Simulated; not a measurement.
Start of a relaxation of (BeTe)10/(ZnSe)10 zinc blende (001) superlattice on ZnSe:

```xyz
40
Lattice="4.0540 0.0000 0.0000 0.0000 4.0540 0.0000 0.0000 0.0000 56.6426" Properties=species:S:1:pos:R:3 pbc="T T T"
Be     0.0000     0.0000     0.0000
Te     2.0270     0.0000     1.3991
Be     2.0270     2.0270     2.7982
Te     0.0000     2.0270     4.1973
Be     0.0000     0.0000     5.5964
Te     2.0270     0.0000     6.9954
Be     2.0270     2.0270     8.3945
Te     0.0000     2.0270     9.7936
Be     0.0000     0.0000    11.1927
Te     2.0270     0.0000    12.5918
Be     2.0270     2.0270    13.9909
Te     0.0000     2.0270    15.3900
Be     0.0000     0.0000    16.7890
Te     2.0270     0.0000    18.1881
Be     2.0270     2.0270    19.5872
Te     0.0000     2.0270    20.9863
Be     0.0000     0.0000    22.3854
Te     2.0270     0.0000    23.7845
Be     2.0270     2.0270    25.1836
Te     0.0000     2.0270    26.5827
Zn     0.0000     0.0000    27.9987
Se     2.0270     0.0000    29.4318
Zn     2.0270     2.0270    30.8648
Se     0.0000     2.0270    32.2978
Zn     0.0000     0.0000    33.7309
Se     2.0270     0.0000    35.1639
Zn     2.0270     2.0270    36.5970
Se     0.0000     2.0270    38.0300
Zn     0.0000     0.0000    39.4630
Se     2.0270     0.0000    40.8961
Zn     2.0270     2.0270    42.3291
Se     0.0000     2.0270    43.7622
Zn     0.0000     0.0000    45.1952
Se     2.0270     0.0000    46.6283
Zn     2.0270     2.0270    48.0613
Se     0.0000     2.0270    49.4943
Zn     0.0000     0.0000    50.9274
Se     2.0270     0.0000    52.3604
Zn     2.0270     2.0270    53.7934
Se     0.0000     2.0270    55.2265
```

Computed with PBE (plane waves to 420 eV, PAW). Scalar-relativistic, without spin–orbit coupling. Its k-point mesh 6×6×1, Fermi–Dirac width 0.01 eV.

Held fixed: cell quantities a, b, angles; free forces relaxed under 0.02 eV/Å.

Task: What does it relax into, and how much energy is released?

Result: The energy falls by 0.310 eV, and the end has space group Pmm2, which the start had and the run cannot lower.

```xyz
40
Lattice="4.0540 0.0000 0.0000 0.0000 4.0540 0.0000 0.0000 0.0000 56.7039" Properties=species:S:1:pos:R:3 pbc="T T T"
Be     0.0000     0.0000    -0.1328
Te     2.0270     0.0000     1.2717
Be     2.0270     2.0270     2.6720
Te     0.0000     2.0270     4.0764
Be     0.0000     0.0000     5.4801
Te     2.0270     0.0000     6.8834
Be     2.0270     2.0270     8.2861
Te     0.0000     2.0270     9.6888
Be     0.0000     0.0000    11.0911
Te     2.0270     0.0000    12.4934
Be     2.0270     2.0270    13.8954
Te     0.0000     2.0270    15.2972
Be     0.0000     0.0000    16.6988
Te     2.0270     0.0000    18.1002
Be     2.0270     2.0270    19.5013
Te     0.0000     2.0270    20.9020
Be     0.0000     0.0000    22.3024
Te     2.0270     0.0000    23.7027
Be     2.0270     2.0270    25.1077
Te     0.0000     2.0270    26.4871
Zn     0.0000     0.0000    28.1568
Se     2.0270     0.0000    29.5885
Zn     2.0270     2.0270    31.0265
Se     0.0000     2.0270    32.4585
Zn     0.0000     0.0000    33.8921
Se     2.0270     0.0000    35.3244
Zn     2.0270     2.0270    36.7571
Se     0.0000     2.0270    38.1894
Zn     0.0000     0.0000    39.6219
Se     2.0270     0.0000    41.0547
Zn     2.0270     2.0270    42.4875
Se     0.0000     2.0270    43.9209
Zn     0.0000     0.0000    45.3540
Se     2.0270     0.0000    46.7880
Zn     2.0270     2.0270    48.2212
Se     0.0000     2.0270    49.6555
Zn     0.0000     0.0000    51.0883
Se     2.0270     0.0000    52.5223
Zn     2.0270     2.0270    53.9524
Se     0.0000     2.0270    55.4020
```
